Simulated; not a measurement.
Start of a relaxation of (GaAs)3/(InP)9 zinc blende (110) superlattice on GaAs (the substrate's cell is 0.1 % off cubic on its mesh, so the two in-plane strains differ):

```xyz
24
Lattice="4.0642 0.0000 0.0000 0.0000 5.7418 0.0000 0.0000 0.0000 25.5205" Properties=species:S:1:pos:R:3 pbc="T T T"
Ga     0.0000     0.0000     0.0000
As     2.0321     1.4354     0.0000
Ga     2.0321     2.8709     2.0321
As     0.0000     4.3063     2.0321
Ga     0.0000     0.0000     4.0642
As     2.0321     1.4354     4.0642
In     2.0321     2.8709     6.1593
P      0.0000     4.3063     6.1593
In     0.0000     0.0000     8.3176
P      2.0321     1.4354     8.3176
In     2.0321     2.8709    10.4758
P      0.0000     4.3063    10.4758
In     0.0000     0.0000    12.6341
P      2.0321     1.4354    12.6341
In     2.0321     2.8709    14.7923
P      0.0000     4.3063    14.7923
In     0.0000     0.0000    16.9506
P      2.0321     1.4354    16.9506
In     2.0321     2.8709    19.1088
P      0.0000     4.3063    19.1088
In     0.0000     0.0000    21.2671
P      2.0321     1.4354    21.2671
In     2.0321     2.8709    23.4253
P      0.0000     4.3063    23.4253
```

Method: PBE (plane waves to 420 eV, PAW). Spin–orbit coupling is left out. Its k-point mesh 8×6×2, Fermi–Dirac width 0.01 eV.

Held fixed: cell quantities a, b, angles; free forces relaxed under 0.02 eV/Å.

Question: What does it relax into, and how much energy is released?

Answer: The energy falls by 0.415 eV, and the end has space group Pmm2, which the start had and the run cannot lower.

```xyz
24
Lattice="4.0642 0.0000 0.0000 0.0000 5.7418 0.0000 0.0000 0.0000 25.5429" Properties=species:S:1:pos:R:3 pbc="T T T"
Ga     0.0000    -0.1145     0.0010
As     2.0321     1.2963     0.0353
Ga     2.0321     2.7480     2.0339
As     0.0000     4.1750     2.0339
Ga     0.0000    -0.1145     4.0668
As     2.0321     1.2963     4.0325
In     2.0321     2.8650     6.1653
P      0.0000     4.3842     6.1019
In     0.0000     0.0073     8.2848
P      2.0321     1.5131     8.3312
In     2.0321     2.8828    10.4893
P      0.0000     4.3872    10.4624
In     0.0000     0.0086    12.6341
P      2.0321     1.5118    12.6462
In     2.0321     2.8830    14.8053
P      0.0000     4.3865    14.8053
In     0.0000     0.0086    16.9766
P      2.0321     1.5118    16.9645
In     2.0321     2.8828    19.1214
P      0.0000     4.3872    19.1483
In     0.0000     0.0073    21.3259
P      2.0321     1.5131    21.2795
In     2.0321     2.8650    23.4454
P      0.0000     4.3842    23.5088
```
